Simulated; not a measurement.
For NbAl3 (I4/mmm, No. 139; structure not from a measured cell), PBE (plane waves, PAW) gives:

- lattice parameter a = 3.852 Å
- c axis length = 8.636 Å

**Question.** What does r²SCAN (plane waves, PAW) give for the same quantities?

**Answer.** 
- lattice constant a: 3.834 Å (shrinks by 0.5 %)
- lattice parameter c: 8.578 Å (shrinks by 0.7 %)

Changes are worked out from the printed values.

Unless a cell is named, each level is at its own relaxed cell (PBE 16.02, r²SCAN 15.76 Å³/atom).

Caveats: the relaxation could not lower the start's symmetry, so the cell can be a saddle point above a distorted one (PBE, r²SCAN). The program's density-functional and Hartree–Fock values are scalar-relativistic unless marked +SOC, with PAW data made under PBE.

The program is an electronic-structure code.
